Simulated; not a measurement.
Base system: KNbO₃ in the cubic perovskite structure (space group Pm-3m, No. 221; a = 3.986 Å). Axes: x, y, z lie along the cube axes.

Structures relaxed with DFT with PBEsol, PAW potentials and a 420 eV plane-wave cutoff, spin-orbit coupling left out.

Base:

Simulated powder pattern, Co Kα, λ = 1.79026 Å (kinematic, ideal powder, no thermal factors, no anomalous dispersion; the 14 strongest lines at most, above 2 %, up to 2θ = 90°):

| 2θ (°) | I/Imax (%) | hkl |
|---|---|---|
| 25.95 | 45 | (100) |
| 37.03 | 100 | (110) |
| 53.37 | 40 | (200) |
| 60.28 | 18 | (210) |
| 66.74 | 36 | (211) |
| 78.85 | 23 | (220) |
| 84.69 | 8.7 | (221) |

It is then changed as follows: the cell is compressed by 0.75 % along z with no lateral relaxation; the atoms relax in the strained cell.

After the change:

Simulated powder pattern, Co Kα, λ = 1.79026 Å (kinematic, ideal powder, no thermal factors, no anomalous dispersion; the 14 strongest lines at most, above 2 %, up to 2θ = 90°):

```json
[
 {"2θ (°)": "25.95", "d (Å)": "3.986", "I/Imax (%)": "46", "hkl": "(100)"},
 {"2θ (°)": "26.15", "d (Å)": "3.957", "I/Imax (%)": "22", "hkl": "(001)"},
 {"2θ (°)": "37.03", "d (Å)": "2.819", "I/Imax (%)": "51", "hkl": "(110)"},
 {"2θ (°)": "37.17", "d (Å)": "2.808", "I/Imax (%)": "100", "hkl": "(101)"},
 {"2θ (°)": "53.37", "d (Å)": "1.993", "I/Imax (%)": "41", "hkl": "(200)"},
 {"2θ (°)": "53.81", "d (Å)": "1.978", "I/Imax (%)": "20", "hkl": "(002)"},
 {"2θ (°)": "60.28", "d (Å)": "1.783", "I/Imax (%)": "8.9", "hkl": "(210)"},
 {"2θ (°)": "60.38", "d (Å)": "1.780", "I/Imax (%)": "8.8", "hkl": "(201)"},
 {"2θ (°)": "60.68", "d (Å)": "1.772", "I/Imax (%)": "8.7", "hkl": "(102)"},
 {"2θ (°)": "66.83", "d (Å)": "1.625", "I/Imax (%)": "36", "hkl": "(211)"},
 {"2θ (°)": "67.12", "d (Å)": "1.619", "I/Imax (%)": "18", "hkl": "(112)"},
 {"2θ (°)": "78.85", "d (Å)": "1.409", "I/Imax (%)": "12", "hkl": "(220)"},
 {"2θ (°)": "79.21", "d (Å)": "1.404", "I/Imax (%)": "23", "hkl": "(202)"},
 {"2θ (°)": "85.05", "d (Å)": "1.324", "I/Imax (%)": "7.0", "hkl": "(212)"}
]
```

The indices refer to the base's conventional cell; one index is shown for lines that coincide. The space group is now P4/mmm (No. 123).

No phonon test of stability was made. Many cubic perovskites are stable only at high temperature; tilts and polar distortions were not tested. This is not the structure that KNbO3 has at room temperature and ambient pressure.
